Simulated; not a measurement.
**Response to strain in CuAu**

The reference is CuAu (space group P4/mmm, No. 123; a = 2.869 Å, c = 3.645 Å; relaxed with 0.1 eV smearing). Axes: x, y, z lie along a, b, c of the conventional cell.

Strains are applied to the cell and any free atomic positions relax.

Method: Kohn–Sham DFT with the PBE functional, run with PAW and 420 eV plane waves, no spin-orbit coupling.

Candidates:
(a) uniaxial strain ε_zz = +2.50 %
(b) uniaxial strain ε_zz = −0.50 %
(c) uniaxial strain ε_zz = +1.50 %

Notes on the quantities. energy relative to the base: free energy F.

Task: Order them by energy relative to the base, highest first.

Result: (a) uniaxial strain ε_zz = +2.50 % (+4.2 meV/atom), (c) uniaxial strain ε_zz = +1.50 % (+1.6 meV/atom), (b) uniaxial strain ε_zz = −0.50 % (+0.2 meV/atom)

Stability against distortions was not tested. All final runs are without spin polarisation.
